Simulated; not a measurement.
Reference: InP (F-43m), r2SCAN with spin-orbit coupling, rigid bands (plane waves, PAW); axes and stresses refer to this cell.

```yaml
crystal:
  lattice:
    - [0.00000, 2.95332, 2.95332]
    - [2.95332, 0.00000, 2.95332]
    - [2.95332, 2.95332, 0.00000]
  atoms:
    - { symbol: In, position: [0.00000, 0.00000, 0.00000] }
    - { symbol: P, position: [0.25000, 0.25000, 0.25000] }
```

The electron conductivity mass is 0.084 mₑ and the Seebeck coefficient, n-type 1e19 cm⁻³ comes out as -56 μV/K. The hole conductivity mass is 0.57 mₑ.

```csv
Change,electron conductivity mass,"Seebeck coefficient, n-type 1e19 cm⁻³",hole conductivity mass
uniaxial stress along [110] of 1 GPa (compression positive),0.086 mₑ,-57 μV/K,___
uniaxial stress along [110] of 2 GPa (compression positive),___,-58 μV/K,0.32 mₑ
uniaxial stress along [111] of -1 GPa (compression positive),0.082 mₑ,-55 μV/K,___
uniaxial stress along [111] of -2 GPa (compression positive),0.080 mₑ,-54 μV/K,0.49 mₑ
uniaxial stress along [111] of 1 GPa (compression positive),0.086 mₑ,-57 μV/K,0.45 mₑ
uniaxial stress along [111] of 2 GPa (compression positive),___,-58 μV/K,0.35 mₑ
```

Question: Some entries are withheld; supply them.

Answer: 
- uniaxial stress along [110] of 1 GPa (compression positive), hole conductivity mass: 0.43 mₑ
- uniaxial stress along [110] of 2 GPa (compression positive), electron conductivity mass: 0.087 mₑ
- uniaxial stress along [111] of -1 GPa (compression positive), hole conductivity mass: 0.53 mₑ
- uniaxial stress along [111] of 2 GPa (compression positive), electron conductivity mass: 0.087 mₑ

Masses are for dilute carriers at 300 K, harmonic means over directions unless an axis is named. Seebeck coefficients are for the stated density at 300 K, with one relaxation time for all states and whether or not that doping can be reached. Stresses and pressures are the targets of the relaxation.  The structure type is held under load, also where the real crystal would transform.
